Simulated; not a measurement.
System: spinel CdAl₂O₄. Method: r²SCAN (plane waves, PAW).

Settings: plane-wave cutoff 560 eV, 8×8×8 k mesh, Fermi–Dirac smearing 0.01 eV, scalar-relativistic PAW data made under PBE.

Properties against volume:

```csv
V (Å³/atom),P (GPa),direct gap at Γ (eV)
10.072,8.70,3.637
10.282,4.12,3.526
10.492,-0.01,3.418
10.702,-3.72,3.310
10.912,-7.07,3.204
```

A straight line through the gaps at Γ against ln V gives a volume deformation potential dE_g(Γ)/d ln V of -5.4 eV: the gap at Γ widens under compression.

Spin–orbit coupling is not included.

The program is a quantum-chemistry and plane-wave code.
